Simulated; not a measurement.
The parent structure is CsSnBr$_{3}$ in the cubic perovskite structure (space group Pm-3m, No. 221; a = 5.8962 Å).

Levels (PAW, earlier PAW set): PBE (420 eV, no spin-orbit coupling); HSE06 (420 eV, no SOC).

The geometry is relaxed with PBE.

| Quantity | Value |
|---|---|
| PBE band gap | 0.65 eV |

With HSE06 at the same geometry, the band gap increases by 0.45 eV, from 0.65 eV to 1.10 eV.

Single points use the geometry relaxed with PBE. The hybrid gap comes from the SCF mesh plus the semilocal run's edge points and a few special points and is an upper bound. Whether these cells are dynamically stable was not tested. Many cubic perovskites are stable only at high temperature; tilts and polar distortions were not tested.
